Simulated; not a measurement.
**A computed series for ZrN: response to strain**

The parent structure is ZrN in the rock salt structure (space group Fm-3m, No. 225; a = 4.5956 Å; relaxed with 0.1 eV smearing). Axes: x, y, z lie along the cube axes.

Strains are applied to the cell and any free atomic positions relax.

Level of theory: PBE (PAW; 420 eV plane waves; spin-orbit coupling left out), earlier PAW set.

Candidates:
(a) strain tensor (xx, yy, zz, yz, xz, xy) = (−0.52, +0.13, +2.65, +0.27, +1.48, +0.25) %
(b) uniaxial strain ε_xx = +0.51 %
(c) isotropic strain +2.01 %

Notes on the quantities. energy relative to the base: free energy F.

Order them by energy relative to the base, highest first.

(c) isotropic strain +2.01 % (+32 meV/atom), (a) strain tensor (xx, yy, zz, yz, xz, xy) = (−0.52, +0.13, +2.65, +0.27, +1.48, +0.25) % (+16 meV/atom), (b) uniaxial strain ε_xx = +0.51 % (+0.5 meV/atom)

Whether these cells are dynamically stable was not tested. The final runs are not spin-polarised. An odd electron count without spin: ZrN.
